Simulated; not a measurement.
The work function (top / bottom face where they differ) in a series of structures.

Cell A: a slab of Ti (hcp, P6₃/mmc) cut along (0001), 63 atoms, hexagonal cell of 8.82 Å (67.4 Å²), symmetry P3m1 within 0.02 Å, 13.2 Å thick under 16 Å of vacuum, in-plane vectors held at the crystal's; planes from bottom to top: Ti9 × 6 | Cl9; added, foreign or displaced atoms, above the top plane: nine times Cl bound to 3 Ti at 2.41 Å; spin state with PBE: run without spin, k-point mesh 5×5×1.
```
CELL_PARAMETERS angstrom
      8.81874     0.00000     0.00000
      4.40937     7.63725     0.00000
      0.00000     0.00000    29.57151
ATOMIC_POSITIONS crystal
  Ti 0.88889 0.22222 0.27580
  Ti 0.22222 0.22222 0.27580
  Ti 0.55556 0.22222 0.27580
  Ti 0.88889 0.55556 0.27580
  Ti 0.22222 0.55556 0.27580
  Ti 0.55556 0.55556 0.27580
  Ti 0.88889 0.88889 0.27580
  Ti 0.22222 0.88889 0.27580
  Ti 0.55556 0.88889 0.27580
  Ti 0.00000 0.00000 0.34941
  Ti 0.33333 0.00000 0.34941
  Ti 0.66667 0.00000 0.34941
  Ti 0.00000 0.33333 0.34941
  Ti 0.33333 0.33333 0.34941
  Ti 0.66667 0.33333 0.34941
  Ti 0.00000 0.66667 0.34941
  Ti 0.33333 0.66667 0.34941
  Ti 0.66667 0.66667 0.34941
  Ti 0.88889 0.22222 0.42987
  Ti 0.22222 0.22222 0.42987
  Ti 0.55556 0.22222 0.42987
  Ti 0.88889 0.55556 0.42987
  Ti 0.22222 0.55556 0.42987
  Ti 0.55556 0.55556 0.42987
  Ti 0.88889 0.88889 0.42987
  Ti 0.22222 0.88889 0.42987
  Ti 0.55556 0.88889 0.42987
  Ti 0.00000 0.00000 0.50815
  Ti 0.33333 0.00000 0.50815
  Ti 0.66667 0.00000 0.50815
  Ti 0.00000 0.33333 0.50815
  Ti 0.33333 0.33333 0.50815
  Ti 0.66667 0.33333 0.50815
  Ti 0.00000 0.66667 0.50815
  Ti 0.33333 0.66667 0.50815
  Ti 0.66667 0.66667 0.50815
  Ti 0.88889 0.22222 0.58766
  Ti 0.22222 0.22222 0.58766
  Ti 0.55556 0.22222 0.58766
  Ti 0.88889 0.55556 0.58766
  Ti 0.22222 0.55556 0.58766
  Ti 0.55556 0.55556 0.58766
  Ti 0.88889 0.88889 0.58766
  Ti 0.22222 0.88889 0.58766
  Ti 0.55556 0.88889 0.58766
  Ti 0.00000 0.00000 0.66409
  Ti 0.33333 0.00000 0.66409
  Ti 0.66667 0.00000 0.66409
  Ti 0.00000 0.33333 0.66409
  Ti 0.33333 0.33333 0.66409
  Ti 0.66667 0.33333 0.66409
  Ti 0.00000 0.66667 0.66409
  Ti 0.33333 0.66667 0.66409
  Ti 0.66667 0.66667 0.66409
  Cl 0.11111 0.11111 0.72214
  Cl 0.44444 0.11111 0.72214
  Cl 0.77778 0.11111 0.72214
  Cl 0.11111 0.44444 0.72214
  Cl 0.44444 0.44444 0.72214
  Cl 0.77778 0.44444 0.72214
  Cl 0.11111 0.77778 0.72214
  Cl 0.44444 0.77778 0.72214
  Cl 0.77778 0.77778 0.72214
```

Cell B: a slab of Ti (hcp, P6₃/mmc) cut along (0001), 63 atoms, hexagonal cell of 8.82 Å (67.4 Å²), symmetry Cm within 0.02 Å, 13.3 Å thick under 16 Å of vacuum, in-plane vectors held at the crystal's; planes from bottom to top: Ti9 × 6 | O3 | Cl6; added, foreign or displaced atoms, above the top plane: three times O bound to 3 Ti at 1.89–1.95 Å; three times Cl bound to 3 Ti at 2.43–2.48 Å; three times Cl bound to 3 Ti at 2.43–2.46 Å; spin state with PBE: run without spin, k-point mesh 5×5×1.
```
Ti18Cl2O
1.0
    8.81874     0.00000     0.00000
    4.40937     7.63725     0.00000
    0.00000     0.00000    29.57151
Ti O Cl
54 3 6
Direct
  0.88862   0.22275   0.27479
  0.22196   0.22275   0.27479
  0.55529   0.22275   0.27479
  0.88854   0.55626   0.27495
  0.22187   0.55626   0.27495
  0.55520   0.55626   0.27495
  0.88864   0.88939   0.27486
  0.22197   0.88939   0.27486
  0.55531   0.88939   0.27486
  0.99970   0.00060   0.34844
  0.33303   0.00060   0.34844
  0.66637   0.00060   0.34844
  0.99983   0.33367   0.34840
  0.33316   0.33367   0.34840
  0.66650   0.33367   0.34840
  0.99960   0.66747   0.34855
  0.33293   0.66747   0.34855
  0.66626   0.66747   0.34855
  0.88871   0.22258   0.42890
  0.22204   0.22258   0.42890
  0.55538   0.22258   0.42890
  0.88848   0.55638   0.42906
  0.22181   0.55638   0.42906
  0.55514   0.55638   0.42906
  0.88863   0.88941   0.42906
  0.22196   0.88941   0.42906
  0.55530   0.88941   0.42906
  0.00036   0.99929   0.50736
  0.33369   0.99929   0.50736
  0.66702   0.99929   0.50736
  0.99912   0.33510   0.50661
  0.33245   0.33510   0.50661
  0.66578   0.33510   0.50661
  0.00011   0.66644   0.50735
  0.33345   0.66644   0.50735
  0.66678   0.66644   0.50735
  0.88945   0.22109   0.58543
  0.22279   0.22109   0.58543
  0.55612   0.22109   0.58543
  0.88757   0.55819   0.58796
  0.22090   0.55819   0.58796
  0.55424   0.55819   0.58796
  0.89009   0.88649   0.58683
  0.22342   0.88649   0.58683
  0.55675   0.88649   0.58683
  0.99471   0.01057   0.66586
  0.32805   0.01057   0.66586
  0.66138   0.01057   0.66586
  0.00248   0.32838   0.66282
  0.33581   0.32838   0.66282
  0.66914   0.32838   0.66282
  0.00076   0.66514   0.66600
  0.33410   0.66514   0.66600
  0.66743   0.66514   0.66600
  0.11200   0.10932   0.69668
  0.44534   0.10932   0.69668
  0.77867   0.10932   0.69668
  0.11968   0.42730   0.72310
  0.45302   0.42730   0.72310
  0.78635   0.42730   0.72310
  0.10625   0.78751   0.72463
  0.43958   0.78751   0.72463
  0.77291   0.78751   0.72463
```

Cell C: a slab of composition Ti54Cl3O9 built on Ti (hcp, P6₃/mmc) (0001), with 45 atoms on that crystal's sites, 66 atoms, hexagonal cell of 8.82 Å (67.4 Å²), symmetry Cm within 0.02 Å, 15.5 Å thick under 15 Å of vacuum, in-plane vectors held at the crystal's; planes from bottom to top: Ti9 × 5 | Ti6 | O9 | Ti3 | Cl3; foreign atoms: three times O bound to 3 Ti at 1.79–2.04 Å; three times O bound to 3 Ti at 1.91–2.00 Å; three times O bound to 3 Ti at 1.91 Å; three times Cl bound to 2 Ti at 2.38 Å; spin state with PBE: run without spin, k-point mesh 5×5×1.
```
Ti18ClO3
1.0
    8.81874     0.00000     0.00000
    4.40937     7.63725     0.00000
    0.00000     0.00000    30.46962
Ti O Cl
54 9 3
Direct
  0.87500   0.25000   0.26048
  0.20833   0.25000   0.26048
  0.54166   0.25000   0.26048
  0.87566   0.58201   0.26008
  0.20899   0.58201   0.26008
  0.54233   0.58201   0.26008
  0.87536   0.91594   0.26014
  0.20870   0.91594   0.26014
  0.54203   0.91594   0.26014
  0.98645   0.02710   0.33154
  0.31978   0.02710   0.33154
  0.65312   0.02710   0.33154
  0.98639   0.36054   0.33202
  0.31973   0.36054   0.33202
  0.65306   0.36054   0.33202
  0.98666   0.69334   0.33131
  0.32000   0.69334   0.33131
  0.65333   0.69334   0.33131
  0.87453   0.25093   0.41019
  0.20787   0.25093   0.41019
  0.54120   0.25093   0.41019
  0.87615   0.58104   0.40939
  0.20948   0.58104   0.40939
  0.54281   0.58104   0.40939
  0.87473   0.91721   0.40955
  0.20806   0.91721   0.40955
  0.54140   0.91721   0.40955
  0.98479   0.03041   0.48579
  0.31813   0.03041   0.48579
  0.65146   0.03041   0.48579
  0.98885   0.35564   0.48911
  0.32218   0.35564   0.48911
  0.65551   0.35564   0.48911
  0.98676   0.69314   0.48465
  0.32010   0.69314   0.48465
  0.65343   0.69314   0.48465
  0.87578   0.24843   0.56366
  0.20912   0.24843   0.56366
  0.54245   0.24843   0.56366
  0.87218   0.58897   0.55939
  0.20551   0.58897   0.55939
  0.53885   0.58897   0.55939
  0.87637   0.91393   0.55972
  0.20970   0.91393   0.55972
  0.54304   0.91393   0.55972
  0.02760   0.94480   0.63923
  0.36093   0.94480   0.63923
  0.69426   0.94480   0.63923
  0.04161   0.25011   0.70994
  0.37494   0.25011   0.70994
  0.70828   0.25011   0.70994
  0.04082   0.58502   0.64426
  0.37416   0.58502   0.64426
  0.70749   0.58502   0.64426
  0.13729   0.05876   0.67584
  0.47062   0.05876   0.67584
  0.80395   0.05876   0.67584
  0.13373   0.39920   0.68609
  0.46707   0.39920   0.68609
  0.80040   0.39920   0.68609
  0.14070   0.71860   0.66595
  0.47403   0.71860   0.66595
  0.80737   0.71860   0.66595
  0.23813   0.19040   0.76942
  0.57146   0.19040   0.76942
  0.90480   0.19040   0.76942
```

All numbers come from an electronic-structure code, plane waves with PAW, its PAW set soft_1, cutoff 420 eV, 500 eV for r2SCAN. The structures are at rest with PBE, within the held lattices; other levels are single points on them. Neutral cells; Fermi-Dirac smearing of at most 0.10 eV in the solids, energies taken to zero width. The lattices are those relaxed with PBE or held as stated, so at other levels the solids can be strained, which adds to the spread. Larger cells are relaxed from a start prepared with the learned potential CHGNet, on a coarser mesh till forces fall under 0.03 eV/Å, which some starts already meet. Cells are local rest points, mostly with their start's symmetry. Values are for these cell sizes. A dispersion term ran beside these levels; it doesn't touch the electrons. Vacuum level less Fermi level; the slabs are metallic.

Problem. Predict the work function (top / bottom face where they differ) (eV) of each cell with r2SCAN.

Solution. 
| cell | r2SCAN |
|---|---|
| A | 4.21 / 4.51 |
| B | 4.94 / 4.51 |
| C | 4.33 / 4.52 |

With r2SCAN the top face's value is lowest for A and highest for B.

Problem. How do the other levels compare?

Solution. 
```json
[
 {"system": "A", "PBE": "4.13 / 4.39"},
 {"system": "B", "PBE": "4.81 / 4.39"},
 {"system": "C", "PBE": "4.29 / 4.39"}
]
```

With PBE the top face's value is lowest for A and highest for B.
